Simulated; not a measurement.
Short convergence ladders for a (111) slab of Ru (cut from fcc Ru, space group no. 225, which is not the stable phase: ruthenium is hcp; 5 atoms in the cell)

```
Ru
1.0
    2.68895     0.00000     0.00000
    1.34448     2.32870     0.00000
    0.00000     0.00000    22.78209
Ru
5
Direct
  0.33333   0.33333   0.30726
  0.66667   0.66667   0.40363
  0.00000   0.00000   0.50000
  0.33333   0.33333   0.59637
  0.66667   0.66667   0.69274
```

Base method: PBE (plane waves, PAW).

Base settings: basis.ecutwfc = 420 eV; kpoints.mp_grid.grid = 13 13 1; hamiltonian.xc = pbe; hamiltonian.pseudopotentials = {kind: paw} (the program's default PAW files); scf.occupations.method = fermi_dirac; scf.occupations.width = 0.1 eV.

The count of work is k-points × plane waves × bands × iterations; it is no time. 

**The plane-wave cutoff**

The mesh stays at the base's, so the ladder's end is converged at best in this setting alone.

Only quantities that move along the ladder and can be compared are tabulated.

```tsv
basis.ecutwfc	free energy less the last step's (meV/atom)	largest difference of a force vector from the last step's (eV/Å)	count of work / last
210 eV	6836.96	0.770	0.16
250 eV	1424.52	0.444	0.21
295 eV	195.23	0.040	0.24
355 eV	9.67	0.001	0.27
420 eV	2.65	0.001	0.36
505 eV	0.62	0.000	0.46
630 eV	0.15	0.000	0.66
840 eV	0.00	0.000	1.0
```

Coarsest basis.ecutwfc that holds the forces within 0.02 eV/Å of the last step, with all finer ones: 355 eV, at 0.27 of the last step's count of work; the step before is off by 0.040 eV/Å.

Coarsest basis.ecutwfc that holds the free energy within 2 meV/atom of the last step, with all finer ones: 505 eV; the step before is off by 2.6 meV/atom.

**The depth of the relaxed slab**

On a (111) slab of Ru (cut from a parent of space group no. 225; 1 atoms in the cell), and deeper slabs.

In this ladder: relax = atoms; relax.f_tol = 0.02 eV/Å.

Surface energy = (E_slab − N e_bulk)/2A, with e_bulk from the bulk crystal on its finest mesh (680 k-points); errors per atom of slab and bulk, whose meshes differ, grow with N.

The mesh stays at the base's, so the ladder's end is converged at best in this setting alone.

Only quantities that move along the ladder and can be compared are tabulated.

```tsv
atoms	surface energy (J/m²)	relaxation steps
1	3.050	1
2	2.248	5
3	2.285	4
4	2.434	4
```

Smallest size that holds the surface energy within 0.1 J/m²: not settled: the last two steps still differ by 0.15 J/m², over half the tolerance, so the ladder does not show it.

On the base run: the starting cell comes from a database of computed structures (which also holds hypothetical and non-ambient phases and stackings), without a prior relaxation at this level. The slab is cut from that crystal, and its faces are unrelaxed. Its lattice was rescaled by up to half a per cent. Spin polarisation is off.

Keys are those of the program.
